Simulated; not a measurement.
Start of a relaxation of (Si,Sn) alloy cell SnSi3 (hexagonal diamond (lonsdaleite) start), prepared with a machine-learned potential:

```xyz
16
Lattice="-4.0418 0.0100 -6.7047 4.0418 0.0100 -6.7047 4.0418 -7.0284 0.0104" Properties=species:S:1:pos:R:3 pbc="T T T"
Sn     2.1214    -1.0522    -6.1649
Sn    -2.1214    -1.0522    -6.1649
Sn     4.0418    -4.6888    -6.2518
Si     0.0000    -4.8423    -6.1645
Sn     0.0000    -2.5252    -7.2726
Si     4.0418    -2.3630    -7.3315
Si     1.8985    -5.7406    -7.2450
Si     6.1851    -5.7406    -7.2450
Si     0.0000    -2.3548    -9.8369
Si     0.0000    -2.3515    -2.9970
Si     2.0167    -5.8237    -9.6249
Si     2.0250    -5.8336    -2.9203
Si     2.0199    -1.1451    -3.5743
Si     2.0219    -1.1351   -10.2790
Si     4.0418    -4.7103    -3.6656
Si     4.0418    -4.7088   -10.4530
```

These are PBE (plane waves to 420 eV, PAW) values and carry that method's errors. No spin–orbit coupling. Its k-point mesh 4×4×4, Fermi–Dirac width 0.01 eV.

Held fixed: nothing of the cell; free forces relaxed under 0.03 eV/Å.

What does it relax into, and how much energy is released?

The energy falls by 0.198 eV, and the end has space group Cm, which the start had and the run cannot lower.

```xyz
16
Lattice="-4.0417 0.0151 -6.7097 4.0417 0.0151 -6.7097 4.0417 -7.0403 0.0158" Properties=species:S:1:pos:R:3 pbc="T T T"
Sn     2.1263    -1.0792    -6.2329
Sn    -2.1263    -1.0792    -6.2329
Sn     4.0417    -4.6837    -6.2972
Si     0.0000    -4.8219    -6.1974
Sn     0.0000    -2.4809    -7.1726
Si     4.0417    -2.3460    -7.3156
Si     1.9009    -5.7762    -7.2108
Si     6.1825    -5.7762    -7.2108
Si     0.0000    -2.3466    -9.7316
Si     0.0000    -2.3552    -2.9936
Si     1.9994    -5.8252    -9.6114
Si     2.0423    -5.8403    -2.9016
Si     2.0315    -1.1445    -3.6320
Si     2.0101    -1.1294   -10.3418
Si     4.0417    -4.6907    -3.6950
Si     4.0417    -4.7054   -10.4523
```
